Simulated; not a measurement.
## Effect of uniaxial strain ε_xx = −3.00 % on Cd

Consider Cd in the hcp (Mg type) structure (space group P6_3/mmc, No. 194; a = 3.0294 Å, c = 5.7589 Å; relaxed with 0.1 eV smearing). Axes: x lies along a and z along c of the hexagonal cell.

One thing is altered: the cell is compressed by 3.00 % along x with no lateral relaxation; the atoms relax in the strained cell.

The values are results of plane-wave PAW DFT at the PBE level (unnamed code 420 eV), spin-orbit coupling left out, not measurements. k-mesh 22×22×10 (Γ-centred); smearing 0.1 eV (Fermi–Dirac).

The volume per atom shrinks by 0.69 Å³ (22.89 Å³ → 22.20 Å³) and the space group changes from P6_3/mmc (No. 194) to Cmcm (No. 63). The shortest interatomic distance decreases by 0.172 bohr, from 5.725 bohr to 5.553 bohr and the energy rises by 5.9 meV/atom. The pressure (mean of the normal stresses, compression positive) goes from zero to 1.8 GPa and the band gap remains zero. The largest internal atomic displacement amounts to 0.035 Å and the stress (xx, yy, zz, yz, xz, xy; compression positive) is (3.0, 1.5, 1.0, 0.0, 0.0, 0.0) GPa.

Final structure:

```yaml
crystal:
  lattice:
    - [2.93855, 0.00000, 0.00000]
    - [-1.46928, 2.62357, 0.00000]
    - [0.00000, 0.00000, 5.75892]
  atoms:
    - { symbol: Cd, position: [0.67331, 0.34662, 0.75000] }
    - { symbol: Cd, position: [0.32669, 0.65338, 0.25000] }
```

Whether these cells are dynamically stable was not tested.
